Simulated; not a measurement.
Functionals compared on NH3 on the 1x1 (111) surface of fcc Ag, one in a 2x2 cell, started at the site 'bridge Ag-Ag (span 2.9 Å)', in the program (plane waves, PAW). The structure was relaxed with PBE; the other rows are single points on it, each with its references at the same level. Cutoff 420 eV (500 eV for r2SCAN).

Slab: 20 atoms, 7.1 Å thick at the start under the adsorbate (thin: gaps and levels are the slab's own); k 6x6x1, smearing 0.1 eV, dipole-corrected; 8 atoms held, the rest relaxed; no symmetry held; no spin, no spin-orbit, no U, no dispersion correction. At the end it is bonded to Ag. In PBE it is, or lies within 0.03 eV of, the lowest of the starts that converged. These notes are the PBE run's. Adsorption energies are against NH3(g). A negative adsorption energy means that the adsorbate is more stable on the surface than in its reference.

```
functional  adsorption energy (eV)  work function of the top face (eV)  change of the work function (eV)         rough cost of the single point
----------  ----------------------  ----------------------------------  --------------------------------  -------------------------------------
PBE                          -0.19                                2.51                             -1.93                                      –
RPBE                          0.01                                2.41                             -1.83            very roughly 4 core-minutes
r2SCAN                           …                                   …                                 …  about 8 core-minutes (a rough figure)
```

Q: What belongs in the gaps?

A: 
- r2SCAN, adsorption energy (eV): -0.31
- r2SCAN, work function of the top face (eV): 2.39
- r2SCAN, change of the work function (eV): -2.02

The program is a first-principles code.
